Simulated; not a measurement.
**Ge2Sb2Te5: pressure series**

The reference is Ge2Sb2Te5 (space group P-3m1, No. 164; a = 4.2663 Å, c = 17.6190 Å).

Cell and atoms are relaxed at each pressure.

Method: DFT with r2SCAN, PAW potentials and a 500 eV plane-wave cutoff, without spin-orbit coupling.

```json
[
 {"change": "base", "band gap": "0.52 eV", "shortest interatomic distance": "298.1 pm", "density": "6.14 g/cm³"},
 {"change": "pressure 0.9 GPa", "band gap": "0.35 eV", "shortest interatomic distance": "296.5 pm", "density": "6.33 g/cm³"},
 {"change": "pressure 2.1 GPa", "band gap": "0.15 eV", "shortest interatomic distance": "294.4 pm", "density": "6.52 g/cm³"},
 {"change": "pressure 4.5 GPa", "band gap": "zero", "shortest interatomic distance": "290.8 pm", "density": "6.82 g/cm³"},
 {"change": "pressure 9 GPa", "band gap": "zero", "shortest interatomic distance": "(withheld)", "density": "(withheld)"},
 {"change": "pressure 15 GPa", "band gap": "zero", "shortest interatomic distance": "278.9 pm", "density": "7.77 g/cm³"},
 {"change": "pressure 22.5 GPa", "band gap": "zero", "shortest interatomic distance": "272.6 pm", "density": "8.30 g/cm³"},
 {"change": "pressure 30 GPa", "band gap": "zero", "shortest interatomic distance": "267.4 pm", "density": "8.84 g/cm³"}
]
```

Question: Complete the table.

Answer: 
- pressure 9 GPa, shortest interatomic distance: 285.1 pm
- pressure 9 GPa, density: 7.27 g/cm³

The mesh was chosen for an insulator and is coarse for the gapless case. With Sb and Te present, leaving out spin-orbit coupling can change the band edges. Load acts through the strain it causes; cell and atoms are relaxed under it. Stability against distortions was not tested. No other phases were tried under pressure. All final runs are without spin polarisation. A zero or small gap of Ge2Sb2Te5 under pressure 2.1 GPa, Ge2Sb2Te5 under pressure 4.5 GPa, Ge2Sb2Te5 under pressure 9 GPa and Ge2Sb2Te5 under pressure 15 GPa can be the functional's error rather than a property of the material.
